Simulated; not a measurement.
Formation energy of BN (wurtzite, P6₃mc) from the elements: levels of theory

Subject: the formation energy of BN (wurtzite, P6₃mc) from the elements. Reaction: B (R-3m) + 1/2 N2 (gas) → BN (wurtzite). A negative value means that the right-hand side lies lower. The value is per atom of the solid.

BN (wurtzite, P6₃mc), 4 atoms in the cell. Conventional cell: a = b = 2.5546 Å, c = 4.2245 Å, α = β = 90.00°, γ = 120.00°.

Method: PAW, neutral cells at 0 K with nuclei at rest, on structures from PBE. The program runs with its default PAW set. Other levels take these structures, unless marked own geometry. HSE06 runs on coarser k-point meshes, mended by the PBE difference between the two meshes. The lattices are those relaxed with PBE, so at other levels the solids can be strained, which adds to the spread. A dispersion term (D3(BJ), or D4 for r2SCAN) was computed beside these levels and is taken off wherever the name lacks it.

```csv
Functional,value (eV/atom)
PBE,-1.16
PBE+D3(BJ),-1.26
LDA,-1.54
PBEsol,___
RPBE,-0.99
r2SCAN+D4,-1.35
HSE06+D3(BJ),-1.36
r2SCAN (own geometry),-1.30
```

Task: Complete the blanks.

Result: 
- PBEsol, value (eV/atom): -1.33

The levels shown span 0.55 eV/atom, from LDA (-1.54) to RPBE (-0.99).
